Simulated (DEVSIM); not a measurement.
System: Schottky contact on n-type In0.49Ga0.51P, at 350 K.

```tsv
layer (left to right)	material	thickness (μm)	Nd (cm⁻³)	τn (s)	τp (s)
1	In0.49Ga0.51P	2.80	1.5e15	9.2e-8	9.2e-8
```

Left contact: Schottky, work function 5.13 eV, emission velocity 2.7e6 cm/s. Right contact: ohmic. Voltage is applied to the left contact. Recombination: SRH at mid-gap, radiative. Mobility is constant in doping.

The device is made up for the run: typed textbook-type constants, with dimensions and the other settings drawn at random. Values at 300 K; Nc and Nv go as T^1.5, mobilities as T to minus their exponent, the gap by Varshni's rule with the affinity fixed.

```tsv
parameter	In0.49Ga0.51P
gap (eV)	1.89
affinity (eV)	4
permittivity	11.8
Nc (cm⁻³)	9e17
Nv (cm⁻³)	1.3e19
μn (cm²/Vs)	1500
μp (cm²/Vs)	80
T exponent of μn	1.66
T exponent of μp	2
B (cm³/s)	1e-10
Varshni α (eV/K)	0.0005
Varshni β (K)	250
```

Simulated with DEVSIM: 1D drift-diffusion, Boltzmann statistics, complete ionisation; no tunnelling, impact ionisation, image-force lowering or self-heating. Metal contacts follow the ideal Schottky-Mott rule: no Fermi-level pinning, no interface dipoles.

Task: Tabulate band edges, carrier densities and field at -2.0 V on the left contact.

Result: Energies count from the Fermi level of the right contact; mesh points crowd at the junctions.

```csv
x (μm),Ec (eV),Ev (eV),n (cm⁻³),p (cm⁻³),field (V/cm)
0.000,3.130,1.260,< 1e2,3.7e8,-37000
0.01062,3.091,1.222,< 1e2,1.0e8,-36000
0.02586,3.036,1.167,< 1e2,1.6e7,-36000
0.04773,2.958,1.089,< 1e2,1200000,-35000
0.08775,2.818,0.949,< 1e2,12000,-35000
0.1365,2.653,0.783,< 1e2,< 1e2,-33000
0.2065,2.425,0.555,< 1e2,< 1e2,-32000
0.3492,1.995,0.125,< 1e2,< 1e2,-28000
0.5117,1.562,-0.308,< 1e2,< 1e2,-25000
0.7447,1.048,-0.822,940,< 1e2,-19000
1.079,0.528,-1.342,2.9e10,< 1e2,-12000
1.611,0.215,-1.655,9.1e14,< 1e2,-1200
1.979,0.201,-1.669,1.5e15,< 1e2,-59
2.235,0.200,-1.670,1.5e15,< 1e2,≈ 0
2.460,0.200,-1.670,1.5e15,< 1e2,≈ 0
2.571,0.200,-1.670,1.5e15,< 1e2,≈ 0
2.647,0.200,-1.670,1.5e15,< 1e2,≈ 0
2.701,0.200,-1.670,1.5e15,< 1e2,≈ 0
2.745,0.200,-1.670,1.5e15,< 1e2,≈ 0
2.769,0.200,-1.670,1.5e15,< 1e2,≈ 0
2.786,0.200,-1.670,1.5e15,< 1e2,≈ 0
2.800,0.200,-1.670,1.5e15,< 1e2,≈ 0
```
